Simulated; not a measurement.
Band offsets of InP less GaAs at a (001) junction, both in the zinc blende type on the lattice of Ge, plain interfaces, from a 7/7 superlattice relaxed at PBE. Every level ran on that geometry; hybrids on coarser meshes.

Methods: PBE (plane waves to 420 eV, PAW); HSE06 (plane waves to 420 eV, PAW); HSE06 with spin-orbit coupling (plane waves to 420 eV, PAW). Geometries and values that name no level are of the first. Values not marked SOC have no spin–orbit coupling; PBE gaps are too small against experiment. Its k-point mesh 8×8×1, Fermi–Dirac width 0.01 eV. HSE06 ran on meshes of its own (5×5×4, 5×5×3, 4×4×1, 4×4×3); its edges and gaps are taken over the mesh and over extra points off it, mostly where PBE has its edges.

```csv
level,valence offset (eV),conduction offset (eV),alignment
PBE,-0.16,+0.23,type I
"HSE06 edges, PBE line-up",…,…,…
HSE06,…,…,–
HSE06+SOC,…,…,…
```

Problem. Some entries are withheld; supply them.

Solution. 
- HSE06 edges, PBE line-up, valence offset (eV): -0.18
- HSE06 edges, PBE line-up, conduction offset (eV): +0.13
- HSE06 edges, PBE line-up, alignment: type I
- HSE06, valence offset (eV): -0.21
- HSE06, conduction offset (eV): +0.10
- HSE06+SOC, valence offset (eV): -0.28
- HSE06+SOC, conduction offset (eV): +0.10
- HSE06+SOC, alignment: type I

Against the last row, PBE's valence offset differs by +0.12 eV and its conduction offset by +0.13 eV (PBE less that row).
